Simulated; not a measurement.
Step by step: formation energy of CdSe (wurtzite, P6₃mc) from the elements

We look at the formation energy of CdSe (wurtzite, P6₃mc) from the elements. Reaction: Se (P3₁21) + Cd (hcp) → CdSe (wurtzite). A negative value means that the right-hand side lies lower. The value is per atom of the solid.

CdSe (wurtzite, P6₃mc), 4 atoms in the cell, strained: lattice held at the given values. Conventional cell: a = 4.3461 Å, b = 4.3461 Å, c = 7.0898 Å, α = 90.00°, β = 90.00°, γ = 120.00°.

The program with PAW potentials; structures come from PBE+D3(BJ) relaxations, nuclei static, no net charge. The program runs with its default PAW set. Other levels take these structures. The lattices are those relaxed with PBE+D3(BJ) or held as stated, so at other levels the solids can be strained, which adds to the spread. A dispersion term (D3(BJ), or D4 for r2SCAN) was computed beside these levels and is taken off wherever the name lacks it.

Total energies of the cells in eV, at zero smearing width. They compare only within one column; the weights balance every element.

```
cell             atoms  weight        r2SCAN          RPBE
---------------  -----  ------  ------------  ------------
CdSe (wurtzite)      4    +3/2  -27495.67308  -27478.23442
Se (P3₁21)           3      −1  -16434.25153  -16425.12624
Cd (hcp)             2    −3/2  -16536.35203  -16525.28440
```

r2SCAN: 3/2 × (-27495.67308) − (-16434.25153) − 3/2 × (-16536.35203) = -4.730 eV; dividing by 6 atoms gives -0.79 eV/atom.

RPBE: 3/2 × (-27478.23442) − (-16425.12624) − 3/2 × (-16525.28440) = -4.299 eV; dividing by 6 atoms gives -0.72 eV/atom.

What follows from the r2SCAN value: A formula unit of CdSe has 2 atoms, so it forms with -0.7883 × 2 = -1.577 eV, or -152.2 kJ/mol at 96.485 kJ/mol per eV.
